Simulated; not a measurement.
Input and output of a self-consistent single point for PbTiO3 (P4mm, 5 atoms in the cell) (unnamed code).

Level of theory: PBE, PAW files (plane waves; the unnamed code).

```
PbTiO3
1.0
    3.82824     0.00000     0.00000
    0.00000     3.82824     0.00000
    0.00000     0.00000     4.07364
Ti Pb O
1 1 3
Direct
  0.50000   0.50000   0.53800
  0.00000   0.00000   0.00000
  0.50000   0.50000   0.11200
  0.00000   0.50000   0.61200
  0.50000   0.00000   0.61200
```

Reference input (self-consistent single point, DFT, PBE, plane waves, PAW files): kpoints.mp_grid.grid = 7 7 7; hamiltonian.xc = pbe; hamiltonian.pseudopotentials = {kind: paw} (the program's default PAW files); scf.occupations.method = fermi_dirac; scf.occupations.width = 0.05 eV. This run's input differs from it in these lines:

Unnamed-code input:
```diff
@@ -12,3 +12,3 @@
 kpoints:
-  mp_grid: { grid: [7, 7, 7] }
+  mp_grid: { grid: [5, 5, 5] }
 hamiltonian:
```

Output, abridged:

```
SCF iter   1: F=—  HF=-16115.597432 eV  |F-HF|=—  |Δ(HF+E_count)|=         —  Δρ=6.36e-2  dr2=3.56e0  ethr=3.10e-3  ⟨swp⟩=6.4  Hψ=1961  notcnv=0
all-band conjugate gradients solve this SCF's bands
preconditioner: auto → Resta (q_TF=auto, 2.593 Å⁻¹)
SCF iter   2: F=—  HF=-16114.886899 eV  |F-HF|=—  |Δ(HF+E_count)|=   7.11e-1  Δρ=3.31e-2  dr2=9.97e-1  ethr=3.10e-3  ⟨swp⟩=2.5  Hψ=929  notcnv=0  defer=10
   [... lines left out ...]
SCF iter   5: F=—  HF=-16114.655843 eV  |F-HF|=—  |Δ(HF+E_count)|=   6.61e-4  Δρ=4.50e-4  dr2=1.16e-4  ethr=5.72e-6  ⟨swp⟩=2.1  Hψ=746  notcnv=0  defer=14
SCF iter   6: F=—  HF=-16114.655896 eV  |F-HF|=—  |Δ(HF+E_count)|=   5.26e-5  Δρ=1.17e-4  dr2=8.21e-6  ethr=2.63e-7  ⟨swp⟩=2.6  Hψ=809  notcnv=0  defer=14
SCF iter   7: F=—  HF=-16114.655941 eV  |F-HF|=—  |Δ(HF+E_count)|=   4.56e-5  Δρ=3.03e-5  dr2=4.44e-7  ethr=1.87e-8  ⟨swp⟩=2.0  Hψ=866  notcnv=0  defer=14
SCF iter   8: F=-16114.655941 eV  HF=-16114.655941 eV  |F-HF|=4.14e-8  |Δ(HF+E_count)|=   1.32e-7  Δρ=1.06e-5  dr2=6.48e-8  ethr=2.27e-10  ⟨swp⟩=10.7  Hψ=2357  notcnv=0
SCF 1 converged in 8 iterations: F = -16114.655941 eV  dr2 = 6.48e-8
Free energy (F): -16114.655941 eV
Internal energy: -16114.655941 eV  (E = F + TS)
E sigma→0 (E₀):  -16114.655941 eV
Fermi energy:    12.186133 eV
--- Forces (eV/Å), atoms counted from 1 ---
  atom   1  Ti    -0.00000000     0.00000000     0.56983142
  atom   2  Pb    -0.00000000     0.00000000     0.43623812
  atom   3  O     -0.00000000     0.00000000    -1.21761891
  atom   4  O      0.00000000     0.00000000     0.10571436
  atom   5  O     -0.00000000     0.00000000     0.10571436
--- Stress (GPa, compression-positive) ---
       16.082723       0.000000       0.000000
        0.000000      16.082723       0.000000
        0.000000       0.000000      17.368637
  P = ⅓ Tr σ = 16.5114 GPa (165.114 kbar)
  The stress holds the Pulay correction. Without it, at fixed plane waves, as pw.x and ABINIT print it: P = 16.1449 GPa
```

The run converged in 8 iterations. Against the reference run the free energy hardly moves (within 1 meV/atom), the pressure stays at 16.51 GPa, the largest force stays at 1.218 eV/Å and the gap on the mesh goes from 1.897 to 2.057 eV.

The starting cell has typed, rounded lattice constants, without a prior relaxation at this level. Its lattice was rescaled by a random factor within 2.5 % of one. Spin-orbit coupling is off. With a pressure of about 17 GPa the cell is away from its equilibrium volume at this level. Forces in this geometry exceed 1 eV/Å. The unnamed code's pressure includes its estimate of the finite-basis (Pulay) stress. Another mesh or the band path of this cell gives a smaller gap, so this value is not converged in the mesh.
